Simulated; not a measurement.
A structure of (Hf,Sn)O2 alloy cell HfSnO4 (monoclinic (baddeleyite) start) off equilibrium:

```
CELL_PARAMETERS angstrom
     10.48138     0.00000    -0.93411
      0.00000     4.90764     0.00000
      0.45629     0.00000     5.74362
ATOMIC_POSITIONS crystal
  Hf 0.12691 0.49767 0.67922
  Sn 0.62495 0.49751 0.66696
  Hf 0.37309 0.50233 0.32078
  Sn 0.87505 0.50249 0.33304
  Hf 0.37309 0.99767 0.82078
  Sn 0.87505 0.99751 0.83304
  Hf 0.12691 0.00233 0.17922
  Sn 0.62495 0.00249 0.16696
  O  0.04089 0.22018 0.88916
  O  0.53828 0.22780 0.89127
  O  0.45911 0.77982 0.11084
  O  0.96172 0.77219 0.10873
  O  0.45911 0.72018 0.61084
  O  0.96172 0.72780 0.60873
  O  0.04089 0.27982 0.38916
  O  0.53828 0.27219 0.39127
  O  0.21150 0.77145 0.89596
  O  0.71039 0.77125 0.89541
  O  0.28850 0.22855 0.10404
  O  0.78961 0.22875 0.10459
  O  0.28850 0.27145 0.60404
  O  0.78961 0.27125 0.60459
  O  0.21150 0.72855 0.39596
  O  0.71039 0.72875 0.39541
```

The numbers are results of PBE (plane waves to 420 eV, PAW), not measurements. No spin–orbit coupling. Its k-point mesh 2×4×4, Fermi–Dirac width 0.01 eV.

What forces act on the atoms (eV/Å, in the order given), and what is the pressure?


```json
[
 {"atom": "Hf1", "Fx": "-0.287", "Fy": "0.020", "Fz": "0.111"},
 {"atom": "Sn2", "Fx": "0.239", "Fy": "-0.022", "Fz": "0.101"},
 {"atom": "Hf3", "Fx": "0.287", "Fy": "-0.020", "Fz": "-0.111"},
 {"atom": "Sn4", "Fx": "-0.239", "Fy": "0.022", "Fz": "-0.101"},
 {"atom": "Hf5", "Fx": "0.287", "Fy": "0.020", "Fz": "-0.111"},
 {"atom": "Sn6", "Fx": "-0.239", "Fy": "-0.022", "Fz": "-0.101"},
 {"atom": "Hf7", "Fx": "-0.287", "Fy": "-0.020", "Fz": "0.111"},
 {"atom": "Sn8", "Fx": "0.239", "Fy": "0.022", "Fz": "0.101"},
 {"atom": "O9", "Fx": "0.002", "Fy": "-0.089", "Fz": "-0.030"},
 {"atom": "O10", "Fx": "-0.099", "Fy": "0.088", "Fz": "-0.023"},
 {"atom": "O11", "Fx": "-0.002", "Fy": "0.089", "Fz": "0.030"},
 {"atom": "O12", "Fx": "0.099", "Fy": "-0.088", "Fz": "0.023"},
 {"atom": "O13", "Fx": "-0.002", "Fy": "-0.089", "Fz": "0.030"},
 {"atom": "O14", "Fx": "0.099", "Fy": "0.088", "Fz": "0.023"},
 {"atom": "O15", "Fx": "0.002", "Fy": "0.089", "Fz": "-0.030"},
 {"atom": "O16", "Fx": "-0.099", "Fy": "-0.088", "Fz": "-0.023"},
 {"atom": "O17", "Fx": "0.137", "Fy": "0.029", "Fz": "0.042"},
 {"atom": "O18", "Fx": "-0.039", "Fy": "-0.028", "Fz": "-0.085"},
 {"atom": "O19", "Fx": "-0.137", "Fy": "-0.029", "Fz": "-0.042"},
 {"atom": "O20", "Fx": "0.039", "Fy": "0.028", "Fz": "0.085"},
 {"atom": "O21", "Fx": "-0.137", "Fy": "0.029", "Fz": "-0.042"},
 {"atom": "O22", "Fx": "0.039", "Fy": "-0.028", "Fz": "0.085"},
 {"atom": "O23", "Fx": "0.137", "Fy": "-0.029", "Fz": "0.042"},
 {"atom": "O24", "Fx": "-0.039", "Fy": "0.028", "Fz": "-0.085"}
]
```

Pressure: 1.05 GPa.
